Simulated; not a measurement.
Input for TiS2 alone, frozen as in the stack (TiS2 octahedral (1T)):

Input:
```yaml
crystal:
  lattice:
    - [3.371984317, 0.0, 0.0]
    - [-1.685992159, 2.92022408, 0.0]
    - [0.0, 0.0, 27.32]
  atoms:
    - { symbol: S, position: [0.666666667, 0.333333333, 0.325594158] }
    - { symbol: Ti, position: [0.0, 0.0, 0.377934881] }
    - { symbol: S, position: [0.333333333, 0.666666667, 0.429968508] }
  symmetry: { detect: true }
basis:
  ecutwfc: 500
  ecutrho_ratio: 4
  xc_grid: 4
kpoints:
  mp_grid: { grid: [15, 15, 1] }
hamiltonian:
  xc: r2scan
  dispersion: none
  pseudopotentials: { kind: paw }
scf:
  n_extra_bands: 13
  occupations: { method: fermi_dirac, width: 0.05 }
  convergence: { dr2_threshold: 0.000000001 }
output:
  eigenvalues: true
efield:
  axis: 3
  dipole_correction: true
```

All values below come from r2SCAN (plane waves to 500 eV, PAW). No spin–orbit coupling; the runs are not spin-polarised. Its k-point mesh 15×15×1, Fermi–Dirac width 0.05 eV. A dipole correction is on.

Problem. Write the closing report of this run, without the band table and long remarks, to eight decimals at most.

Solution. 
```
SCF converged after 13 iterations
an eigenvalue changed by more than its tolerance at an iteration that met the thresholds in force, so the SCF went on 2 times, its first undamped step at …
Free energy (F): -4320.437274 eV
Harris-Foulkes:  -4320.437274 eV  (|F-HF|=2.27e-11)
Internal energy: -4320.435516 eV  (E = F + TS)
E sigma→0 (E₀):  -4320.436395 eV
Entropy (-TS):   -0.001758 eV (-0.586 meV/atom)
Fermi energy:    -2.988631 eV
Dipole field:    D = 0.000891 V/Å  (p = 0.001325 e·Å, saw-weighted, corrected)
Work function:   Φ+ = 5.8864 eV   Φ− = 5.9107 eV
Levels:          The Fermi level and band energies are counted from a zero that moves with the ramp; work functions are not
--- Per-component energies (eV) ---
  E_band       = -493.333499
  E_kinetic    = 485.923710
  E_local      = -18872.309782  (includes V_loc(G=0)·N_el)
  E_nonlocal   = 61.440808
  E_hartree    = 9162.313002
  E_xc         = -277.544346
  E_vxc        = -323.488549  (∫ρ·V_xc dr)
  E_paw        = -2274.232817  (= ΣΔE_a)
  E_vpaw       = -187.770870  (= ΣTr[D̂ρ^β])
  E_aug_tail   = 0.000094  (compensation charges beyond the density's cutoff)
  E_vtau       = 18.245342  (kinetic-family band-sum trace: ∫τ·v_τ [+ j·A + Jᵃ·Aᵃ] dr)
  E_efield     = 0.000001  (sawtooth field / dipole correction)
  E_vefield    = -0.000044  (∫n·V_field dr)
  E_ewald      = 7394.446804
  E_core_change = -0.472991  (= ΣΔE_core)
  E_smearing   = -0.001758  (= −TS)
  E_closure    = 0.000000  (closes the sum)
  Σ components = -4320.437274   (vs F -4320.437274, Δ=0.00e0)
```

Cost: about 27 core-seconds (a rough figure).
